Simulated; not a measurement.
This concerns the reaction energy. Reaction: 2 Ga (Cmce) + 1/2 O2 (gas) → Ga2O (gas). The sign is products less reactants.

Ga (Cmce), 4 atoms in the cell, k-point mesh 16×16×14 on the run's own vectors. Conventional cell: a = 4.593 Å, b = 7.736 Å, c = 4.577 Å, α = β = γ = 90.00°.

An isolated Ga2O molecule (singlet) in a box of 14 × 12 × 12 Å.
```xyz
3

O      0.0000    -0.0016     0.0000
Ga     1.8212     0.0008     0.0000
Ga    -1.8212     0.0008     0.0000
```

An isolated O2 molecule (triplet) in a box of 11 × 11 × 13 Å.

Plane-wave PAW calculations with the program, its PAW set soft_1, cutoff 420 eV, 500 eV for r2SCAN. The structures are at rest with PBE; other levels are single points on them. HSE06 runs on coarser k-point meshes, mended by the PBE difference between the two meshes. Some cells are metallic or hold partly filled levels, where a hybrid on a coarse mesh is less sure. Neutral cells; Fermi-Dirac smearing of at most 0.10 eV in the solids, energies taken to zero width. The lattices are those relaxed with PBE, so at other levels the solids can be strained, which adds to the spread. A dispersion term (D3(BJ), or D4 for r2SCAN) was computed beside these levels and is taken off wherever the name lacks it. Space groups of crystals are read within 0.01 Å. Static lattices, no vibrational contributions.

What value does r2SCAN give?

-0.82 eV, for 2 Ga (Cmce) + 1/2 O2 (gas) → Ga2O (gas).

What do the other levels give, and how wide is the spread?


```tsv
Level	value (eV)	less r2SCAN
HSE06	-0.98	-0.16
```

The levels shown span 0.16 eV, from HSE06 (-0.98) to r2SCAN (-0.82).
